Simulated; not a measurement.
LaI₃ (Cmcm, No. 63; cell taken from a computed entry) was calculated with PBE-D3(BJ) (PAW).

Settings: plane-wave cutoff 500 eV, scalar-relativistic PAW data made under PBE.

Computed at the level's own relaxed cell.

### Question
Predict the equilibrium volume per atom.

### Answer

- equilibrium volume per atom = 38.03 Å³/atom

Note: the relaxation could not lower the start's symmetry, so the cell can be a saddle point above a distorted one.

Spin–orbit coupling is not included.

Computing time: very roughly 17 core-minutes.

The program is a first-principles code.
